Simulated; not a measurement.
Consider the following.

Host crystal: anatase TiO2, with a band gap (PBE, scalar-relativistic without spin-orbit coupling).

End structure of Cl on the 1x1 (101) surface of anatase TiO2 (cut with top plane O), one in a 2x1 cell, started at the site 'top O':

```
CELL_PARAMETERS angstrom
      7.59752     0.00000     0.00000
      1.89938     5.20899     0.00000
      0.00000     0.00000    28.50000
ATOMIC_POSITIONS crystal
  O  0.14089 0.43645 0.33526
  O  0.64089 0.43645 0.33526
  Ti 0.06428 0.74287 0.36727
  Ti 0.56428 0.74287 0.36727
  O  0.28898 0.84409 0.35911
  O  0.78898 0.84409 0.35911
  O  0.46828 0.12690 0.38395
  O  0.96828 0.12690 0.38395
  Ti 0.19890 0.20438 0.38398
  Ti 0.69890 0.20438 0.38398
  O  0.11103 0.55589 0.41952
  O  0.61103 0.55589 0.41952
  O  0.21927 0.12291 0.45736
  O  0.71927 0.12291 0.45736
  Ti 0.13536 0.45921 0.48917
  Ti 0.63489 0.45993 0.48967
  O  0.36461 0.54037 0.49131
  O  0.86512 0.54088 0.49090
  O  0.04282 0.83060 0.50895
  O  0.54188 0.83053 0.50872
  Ti 0.27263 0.90946 0.51112
  Ti 0.77269 0.91015 0.51006
  O  0.18781 0.24903 0.54251
  O  0.68786 0.24944 0.54229
  O  0.29650 0.81970 0.58215
  O  0.79309 0.81940 0.57964
  Ti 0.20563 0.17151 0.61398
  Ti 0.70841 0.16928 0.61511
  O  0.43757 0.25137 0.61578
  O  0.93887 0.24391 0.61518
  O  0.11479 0.53253 0.63737
  O  0.61973 0.52976 0.63890
  Ti 0.34500 0.62244 0.63537
  Ti 0.84158 0.63193 0.63191
  O  0.26408 0.95193 0.66539
  O  0.76588 0.93719 0.66387
  Cl 0.33365 0.63930 0.72477
```

Set-up: 37 atoms, 9.4 Å thick at the start under the adsorbate (thin: gaps and levels are the slab's own); mesh 3x4x1; 0.01 eV smearing; dipole correction on; single point; no symmetry held, on the structure that PBE left; spin-polarised, ending with about 1.0 μB a cell; orders that need a larger cell were not tried, no spin-orbit, no U, no dispersion correction. The program's check for a lower electronic state was not made. At the end it is bonded to Ti. In PBE it is, or lies within 0.03 eV of, the lowest of the starts that converged; the order may differ at this level.

A negative adsorption energy means that the adsorbate is more stable on the surface than in its reference.

Q: What is the computed change of the step from the bottom to the top vacuum level, against the clean slab (r2SCAN, at the PBE geometry and the start's symmetry)?

A: 0.34 eV

Q: Predict the highest filled level below the top vacuum level from r2SCAN, at the PBE geometry and the start's symmetry.

A: 8.13 eV

Q: What adsorption energy against ½ Cl2(g) at the same level does r2SCAN, at the PBE geometry and the start's symmetry give?

A: 0.74 eV

Q: What is the computed gap of the slab on its k-mesh (r2SCAN, at the PBE geometry and the start's symmetry)?

A: 1.40 eV
